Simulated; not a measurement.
Related cells compared by their band gap.

Cell A: C (diamond, Fd-3m), 2 atoms in the cell, k-point mesh 16×16×16 on the run's own vectors.
```xyz
2
Lattice="0.0000 1.7858 1.7858 1.7858 0.0000 1.7858 1.7858 1.7858 0.0000" Properties=species:S:1:pos:R:3 pbc="T T T"
C      0.0000     0.0000     0.0000
C      0.8929     0.8929     0.8929
```

Cell B: C (lonsdaleite, P6₃/mmc), 4 atoms in the cell, k-point mesh 18×18×8 on the run's own vectors.
```
C
1.0
    2.51158     0.00000     0.00000
   -1.25579     2.17509     0.00000
    0.00000     0.00000     4.18032
C
4
Cartesian
  0.00000   1.45006   2.35240
  1.25579   0.72503   0.26223
  0.00000   1.45006   3.91809
  1.25579   0.72503   1.82793
```

Cell C: Si (diamond, Fd-3m), 2 atoms in the cell, k-point mesh 12×12×12 on the run's own vectors.
```
CELL_PARAMETERS angstrom
      0.00000     2.73476     2.73476
      2.73476     0.00000     2.73476
      2.73476     2.73476     0.00000
ATOMIC_POSITIONS crystal
  Si 0.25000 0.25000 0.25000
  Si 0.00000 0.00000 0.00000
```

Cell D: Si (P6₃/mmc), 4 atoms in the cell; this is a structure built by hand that this text hasn't matched to a measured one, k-point mesh 12×12×6 on the run's own vectors.
```yaml
crystal:
  lattice:
    - [3.85125, 0.00000, 0.00000]
    - [-1.92562, 3.33528, 0.00000]
    - [0.00000, 0.00000, 6.36470]
  atoms:
    - { symbol: Si, position: [0.33333, 0.66667, 0.56295] }
    - { symbol: Si, position: [0.66667, 0.33333, 0.06295] }
    - { symbol: Si, position: [0.33333, 0.66667, 0.93705] }
    - { symbol: Si, position: [0.66667, 0.33333, 0.43705] }
```

Cell E: SiC (3C, zinc blende, F-43m), 2 atoms in the cell, k-point mesh 14×14×14 on the run's own vectors.
```
CSi
1.0
    0.00000     2.18969     2.18969
    2.18969     0.00000     2.18969
    2.18969     2.18969     0.00000
Si C
1 1
Direct
  0.00000   0.00000   0.00000
  0.25000   0.25000   0.25000
```

Cell F: SiC (2H, wurtzite, P6₃mc), 4 atoms in the cell, k-point mesh 12×12×8 on the run's own vectors.
```xyz
4
Lattice="3.0918 0.0000 0.0000 -1.5459 2.6776 0.0000 0.0000 0.0000 5.0740" Properties=species:S:1:pos:R:3 pbc="T T T"
Si     0.0000     1.7851    -0.0021
Si     1.5459     0.8925     2.5348
C      0.0000     1.7851     1.9049
C      1.5459     0.8925     4.4419
```

Cell G: ZnS (zinc blende, F-43m), 2 atoms in the cell, k-point mesh 12×12×12 on the run's own vectors.
```xyz
2
Lattice="0.0000 2.7216 2.7216 2.7216 0.0000 2.7216 2.7216 2.7216 0.0000" Properties=species:S:1:pos:R:3 pbc="T T T"
Zn     0.0000     0.0000     0.0000
S      1.3608     1.3608     1.3608
```

Cell H: ZnS (wurtzite, P6₃mc), 4 atoms in the cell, k-point mesh 12×12×6 on the run's own vectors.
```yaml
crystal:
  lattice:
    - [3.84454, 0.00000, 0.00000]
    - [-1.92227, 3.32947, 0.00000]
    - [0.00000, 0.00000, 6.30548]
  atoms:
    - { symbol: Zn, position: [0.33333, 0.66667, 0.00035] }
    - { symbol: Zn, position: [0.66667, 0.33333, 0.50035] }
    - { symbol: S, position: [0.33333, 0.66667, 0.37465] }
    - { symbol: S, position: [0.66667, 0.33333, 0.87465] }
```

Computed with an electronic-structure code (plane waves, PAW), its PAW set soft_1, cutoff 500 eV. The structures are at rest with PBE; other levels are single points on them. Neutral cells; Fermi-Dirac smearing of at most 0.05 eV in the solids, energies taken to zero width. The lattices are those relaxed with PBE, so at other levels the solids can be strained. A dispersion term ran beside these levels; it doesn't touch the electrons. Gaps are highest filled to lowest empty Kohn-Sham level on the run's k-point mesh, states of defects and surfaces included; edges off the mesh make the true gap smaller, and under 0.08 eV counts as none; a gap is called direct where the least direct separation is within 0.02 eV of it.

Task: Predict the band gap (eV) of each cell with r2SCAN.

Result: 
| system | r2SCAN |
|---|---|
| A | 4.34 (indirect) |
| B | 3.63 (indirect) |
| C | 0.80 (indirect) |
| D | 0.63 (indirect) |
| E | 1.72 (indirect) |
| F | 2.68 (indirect) |
| G | 2.56 (direct) |
| H | 2.64 (direct) |

With r2SCAN the value is lowest for D and highest for A.

The program is a quantum-chemistry and plane-wave code.
